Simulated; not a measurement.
BeTe: response to strain

Consider BeTe in the zinc blende structure (space group F-43m, No. 216; a = 5.657 Å). Axes: x, y, z lie along the cube axes.

Strains are applied to the cell and any free atomic positions relax; under biaxial strain the out-of-plane vector relaxes too.

Level of theory: r2SCAN (plane waves to 500 eV, PAW, no spin-orbit coupling).

Candidates:
(a) biaxial strain −2.64 %, plane normal [110], relaxed out of plane
(b) tensor shear ε_xy = −3.68 %
(c) strain tensor (xx, yy, zz, yz, xz, xy) = (+0.58, −0.17, −2.41, −0.21, −0.02, −0.14) %
(d) biaxial strain +1.06 %, plane normal [110], relaxed out of plane
(e) uniaxial strain ε_yy = −2.21 %

Base values:

The band gap is 2.38 eV.

Question: Order them by band gap, lowest first.

Answer: (b) tensor shear ε_xy = −3.68 % (1.78 eV), (a) biaxial strain −2.64 %, plane normal [110], relaxed out of plane (1.93 eV), (c) strain tensor (xx, yy, zz, yz, xz, xy) = (+0.58, −0.17, −2.41, −0.21, −0.02, −0.14) % (2.10 eV), (e) uniaxial strain ε_yy = −2.21 % (2.13 eV), (d) biaxial strain +1.06 %, plane normal [110], relaxed out of plane (2.33 eV)

A biaxial case was relaxed in a doubled cell and then solved in the primitive one. Spin-orbit coupling, missing from the scalar runs, can matter with Te. Stability against distortions was not tested.

The program is an electronic-structure code.
